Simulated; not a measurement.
Results of r²SCAN (PAW) for spinel ZnAl2O4.

Settings: plane-wave cutoff 560 eV, 8×8×8 k mesh, Fermi–Dirac smearing 0.01 eV, scalar-relativistic PAW data made under PBE.

Cell (relaxed at this level):

Space group Fd-3m, origin choice 1 (No. 227); a = b = c = 8.0787 Å, α = β = γ = 90.00°

| atom | site | symmetry | x | y | z |
|---|---|---|---|---|---|
| Al | 16c | .-3m | 0.1250 | 0.1250 | 0.1250 |
| Zn | 8b | -43m | 0.5000 | 0.5000 | 0.5000 |
| O | 32e | .3m | 0.3609 | 0.3609 | 0.3609 |
(The calculation used a cell of 14 atoms; values per cell refer to that cell.)

### Question
Predict the band gap.

### Answer

* **band gap**: 4.77 eV (direct)

Computed values are for the static lattice.

It cost very roughly 2.3 core-minutes of CPU time.
